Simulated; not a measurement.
Start from WSe2 in the 2H-MoS2 type structure (space group P6_3/mmc, No. 194; a = 3.2304 Å, c = 12.4106 Å; layered, stacked along the Cartesian z axis).

Modification: the layers are restacked (two layers a cell, second shifted by a/√3 one way, start P-6m2; a/√3 is a third of the long diagonal of a hexagonal layer's cell, and shifts in brackets are in units of the in-plane vectors) and relaxed.

Levels (PAW, earlier PAW set): PBEsol-D3(BJ) (420 eV, no spin-orbit coupling); r2SCAN (500 eV, no SOC); HSE06 (420 eV, no spin-orbit coupling); PBEsol+SOC (420 eV, noncollinear with spin-orbit coupling).

At the geometry relaxed with PBEsol-D3(BJ), these levels gave the following band gaps, in shuffled order: (a) 0.86 eV, (b) 0.55 eV, (c) 1.17 eV, (d) 0.71 eV.

**Question.** Match each gap to its level.

**Answer.** (a) r2SCAN; (b) PBEsol+SOC; (c) HSE06; (d) PBEsol-D3(BJ).

Single points use the geometry relaxed with PBEsol-D3(BJ). HSE06 gaps are upper bounds (no full band path). Differences between runs with and without spin-orbit coupling are approximate. With W present, leaving out spin-orbit coupling can change the band edges. Stability against distortions was not tested.
